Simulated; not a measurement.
**(InP)4/(InAs)4 wurtzite (10-10) superlattice on InAs (InP and InAs held in this type, which need not be the stable form)**

A (10-10) superlattice of 4 layers of InP and 4 of InAs (both in the wurtzite type), in-plane lattice that of InAs; the cell holds In16P8As8 (InP and InAs held in this type, which need not be the stable form).

The numbers are results of PBE (plane waves to 420 eV, PAW), not measurements. Scalar-relativistic, without spin–orbit coupling; PBE gaps are too small against experiment. Its k-point mesh 7×5×1, Fermi–Dirac width 0.01 eV.

period: 29.33 Å
in-plane lattice vector: 4.368 Å
strain of bulk InP held on this lattice, in plane and along the normal: +3.80 and +3.91 %, then -2.43 %
PBE gap of the superlattice over the mesh and listed points off it: under 0.05 eV

```
CELL_PARAMETERS angstrom
      4.36776     0.00000     0.00000
      0.00000     7.17174     0.00000
      0.00000     0.00000    29.33224
ATOMIC_POSITIONS crystal
  In 0.00000 0.00775 0.00034
  P  0.00000 0.37633 0.00102
  In 0.50000 0.50614 0.03974
  P  0.50000 0.87659 0.03845
  In 0.50000 0.00555 0.12095
  P  0.50000 0.37648 0.12230
  In 0.00000 0.50545 0.16109
  P  0.00000 0.87634 0.15957
  In 0.00000 0.00545 0.24209
  P  0.00000 0.37634 0.24361
  In 0.50000 0.50555 0.28222
  P  0.50000 0.87648 0.28087
  In 0.50000 0.00614 0.36343
  P  0.50000 0.37659 0.36472
  In 0.00000 0.50775 0.40284
  P  0.00000 0.87633 0.40215
  In 0.00000 0.99534 0.48554
  As 0.00000 0.37168 0.48775
  In 0.50000 0.49738 0.53048
  As 0.50000 0.87227 0.52910
  In 0.50000 0.99788 0.61505
  As 0.50000 0.37229 0.61634
  In 0.00000 0.49804 0.65918
  As 0.00000 0.87247 0.65808
  In 0.00000 0.99804 0.74399
  As 0.00000 0.37247 0.74510
  In 0.50000 0.49788 0.78813
  As 0.50000 0.87229 0.78683
  In 0.50000 0.99738 0.87269
  As 0.50000 0.37227 0.87408
  In 0.00000 0.49534 0.91763
  As 0.00000 0.87168 0.91542
```
